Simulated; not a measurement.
# YN: stress against strain

YN (rock salt, Fm-3m, 14.759 Å³/atom at rest) under an equal strain ε in the (001) plane with the normal axis free, as in a coherent film. PBE in a plane-wave DFT program (PAW, default set), 420 eV, 12×12×12 Γ-centred mesh, Fermi-Dirac smearing 0.05 eV; ions are relaxed within the symmetry of each cell. Stress is positive for a compressed cell.

Here s stands for strain and y for stress xx.

| strain (%) | stress xx (GPa) |
|---|---|
| -3.00 | ? |
| -1.50 | 5.84 |
| -1.00 | 3.77 |
| -0.50 | 1.82 |
| 0.00 | 0.00 |
| 0.50 | -1.71 |
| 1.00 | -3.30 |
| 1.50 | -4.79 |

Using a straight line, estimate the missing y at s = -3.00 from the other rows, showing the fit.

Means: s 0, y 0.233. About the means, the sum of products is -24.780 and the sum of squares of s is 7.0000; the slope is their ratio. Least squares gives y = 0.233 - 3.5400·s. Residuals (row less fit): 0.297, -0.003, -0.183, -0.233, -0.173, 0.007, 0.287; standard error 0.240 (degrees of freedom: 5). The slope gives the biaxial elastic modulus of this plane = 354 ± 9 GPa. At the withheld row, y = 0.233 - 3.5400 × (-3.0) = 10.853 GPa. The calculation gives 12.91 GPa, 2.057 GPa above the prediction (11.6 % of the range of y in the table). The row lies outside the fitted rows, so this is an extrapolation. From the scatter of the fitted rows alone, a prediction at this place has a standard error of 0.374 GPa, so the miss is 5.5 times that.

One order more, fitted to all 13 runs of the series, follows each within 0.07, so the miss is the next term of a smooth law. This level leaves no gap over 0.05 eV at strain -3.00, where the mesh may be coarse. Rows are the converged runs of the series near zero and its far end; series whose fitted rows scatter by over a few per cent of the range, as at a crossing or softening among them, aren't shown in this form. Most that stay on the fit to the last digits aren't either.
